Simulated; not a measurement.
SrO₂ (I4/mmm, No. 139; structure not from a measured cell) was calculated with PBE-D4 (PAW).

Numerical settings: plane-wave cutoff 500 eV, 16×16×16 k mesh, gaussian smearing 0.02 eV, scalar-relativistic PAW data made under PBE.

Cell (relaxed at this level):

```
SrO2
1.0
   -1.77201     1.77201     3.36249
    1.77201    -1.77201     3.36249
    1.77201     1.77201    -3.36249
Sr O
1 2
Direct
  0.00000   0.00000   0.00000
  0.38854   0.38854   0.00000
  0.61146   0.61146   0.00000
```

Problem. What does this level give for the band gap?

Solution. 
- band gap: 3.03 eV (on the SCF k mesh)

Note: the relaxation could not lower the start's symmetry, so the cell can be a saddle point above a distorted one.

Spin–orbit coupling is not included.

Computed values are for the static lattice.

Computing time: roughly 60 core-seconds.
